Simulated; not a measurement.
Functionals compared on Cl on the 1x1 (001) surface of C54 TiSi2 (cut with top plane 2 Si + Ti), one in a 1x1 cell, started at the site 'top Ti', in the program (plane waves, PAW). The structure was relaxed with PBE; the other rows are single points on it, each with its references at the same level. Cutoff 420 eV (500 eV for r2SCAN).

Host crystal: C54 TiSi2, a metal or without a clear band gap (PBE).

Set-up: 13 atoms, 6.4 Å thick at the start under the adsorbate (thin: gaps and levels are the slab's own); mesh 8x8x1; 0.1 eV smearing; dipole correction on; 6 atoms held, the rest relaxed; held to the start's symmetry, so lower structures may exist; no spin, no spin-orbit, no U, no dispersion correction. At the end it is bonded to Ti. In PBE it is, or lies within 0.03 eV of, the lowest of the starts that converged. These notes are the PBE run's. Adsorption energies are against ½ Cl2(g). A negative adsorption energy means that the adsorbate is more stable on the surface than in its reference.

```
functional  adsorption energy (eV)  work function of the top face (eV)  change of the work function (eV)          rough cost of the single point
----------  ----------------------  ----------------------------------  --------------------------------  --------------------------------------
PBE                          -2.55                                5.76                              2.05                                       –
RPBE                         -2.41                                5.70                              2.12  about 50 core-seconds (a rough figure)
r2SCAN                           …                                   …                                 …           very roughly 100 core-seconds
```

Question: Some entries are withheld; supply them.

Answer: 
- r2SCAN, adsorption energy (eV): -2.83
- r2SCAN, work function of the top face (eV): 5.90
- r2SCAN, change of the work function (eV): 2.21

The program is an electronic-structure code.
